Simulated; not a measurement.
## K: pressure series

Consider K in the bcc (W type) structure (space group Im-3m, No. 229; a = 5.279 Å).

Cell and atoms are relaxed at each pressure.

The values are results of plane-wave PAW DFT at the PBE level (unnamed code 420 eV), spin-orbit coupling left out, not measurements.

Notes on the quantities. enthalpy: H = E + PV relative to the base's energy.

```csv
variant,lattice parameter a,enthalpy
base,5.279 Å,–
pressure 0.3 GPa,5.157 Å,+0.13 eV/atom
pressure 0.7 GPa,5.030 Å,+0.30 eV/atom
pressure 1.5 GPa,___,+0.60 eV/atom
pressure 3 GPa,___,+1.09 eV/atom
pressure 5 GPa,4.436 Å,+1.67 eV/atom
pressure 7.5 GPa,4.269 Å,+2.31 eV/atom
pressure 10 GPa,___,+2.89 eV/atom
```

### Question
Fill in the withheld entries from the trend.

### Answer

- pressure 1.5 GPa, lattice parameter a: 4.849 Å
- pressure 3 GPa, lattice parameter a: 4.629 Å
- pressure 10 GPa, lattice parameter a: 4.142 Å

Load acts through the strain it causes; cell and atoms are relaxed under it. Whether these cells are dynamically stable was not tested. Competing high-pressure phases were not computed.
